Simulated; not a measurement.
Consider the following.

End structure of CH3 on monolayer 1H MoS2, one in a 3x3 cell, started at the site 'top S':

```xyz
31
Lattice="9.5540 0.0000 0.0000 -4.7770 8.2740 0.0000 0.0000 0.0000 22.5000" Properties=species:S:1:pos:R:3 pbc="T T T"
Mo    -0.0552     1.8679    11.2569
Mo    -1.5942     4.5947    11.2544
Mo    -3.1845     7.2902    11.2569
Mo     3.2383     1.8690    11.2569
Mo     1.5923     4.5967    11.2500
Mo     0.0006     7.3519    11.2502
Mo     6.3692     1.8385    11.2545
Mo     4.7776     4.5940    11.2544
Mo     3.1827     7.3527    11.2502
S      1.5919     0.9177    12.6913
S     -0.0055     3.6944    12.8122
S     -1.5790     6.4194    12.8140
S      4.7952     0.9129    12.8123
S      3.1896     3.6948    12.8139
S      1.5919     6.4337    12.8032
S      7.9419     0.9129    12.8140
S      6.3689     3.6757    12.8095
S      4.7629     6.4199    12.8122
S      1.5919     0.9177     9.7482
S     -0.0056     3.6852     9.6902
S     -1.5868     6.4244     9.6898
S      4.7873     0.9175     9.6903
S      3.1892     3.6855     9.6898
S      1.5919     6.4338     9.6956
S      7.9502     0.9172     9.6899
S      6.3689     3.6757     9.6972
S      4.7709     6.4245     9.6903
C      1.5918     0.9172    14.4963
H      2.5937     0.6202    14.8265
H      1.3478     1.9331    14.8270
H      0.8339     0.1977    14.8263
```

Set-up: 31 atoms; mesh 2x2x1; 0.01 eV smearing; dipole correction on; single point; no symmetry held, on the structure that PBE left; spin-polarised, no spin-orbit, no U, no dispersion correction. The starting moment vanished. The cell has an odd number of electrons, which fill different numbers of bands at different k-points of this coarse mesh, so the adsorption energy may shift on a denser one. The program's check for a lower electronic state was not made. At the end it is bonded to S. In PBE it is, or lies within 0.03 eV of, the lowest of the starts that converged; the order may differ at this level.

A negative adsorption energy means that the adsorbate is more stable on the surface than in its reference.

What is the computed adsorption energy against CH4(g) − ½ H2(g) at the same level (r2SCAN, at the PBE geometry)?

2.10 eV

What is the computed change of the step from the bottom to the top vacuum level, against the clean slab (r2SCAN, at the PBE geometry)?

-0.94 eV
